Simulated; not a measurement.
A bare Nb wire along [110], 9 atoms a period, relaxed period 4.500 Å, atoms relaxed at each strain.

| strain | energy (meV a period) | axial force (nN) |
|---|---|---|
| -0.015 | +9.8 | -0.50 |
| +0.015 | +12.7 | +0.59 |

The numbers are results of PBE (plane waves to 420 eV, PAW), not measurements. Mesh 1×1×14. No spin polarisation, so a magnetic state wasn't tested. It repeats along c; a and b span vacuum. An idealised model, cut from the bulk lattice. It keeps the symmetry and period of its start, so it need not be a minimum against all distortions. Values not marked SOC lack spin–orbit coupling. Buckling under compression is shut out by symmetry and the short period. Energies are free energies at a Fermi–Dirac width of 0.05 eV, from the unstrained cell.

Largest distance between nuclei across the axis 5.2 Å.

**Question.** Work out the axial stiffness dF/dε in two ways, and what it means for a modulus.

**Answer.** From the forces: (+0.59 − (-0.50))/0.030 = 36.3 nN. From the energies: (E₊ + E₋)/(ε² c) = 0.0225 eV/(0.015² × 4.500 Å) = 22.22 eV/Å = 35.6 nN. The two agree to within 3 %. A modulus needs an area, which is a convention at this size: a disc as wide as the nuclei (5.2 Å) gives 171 GPa, one 2.5 Å wider 78 GPa.
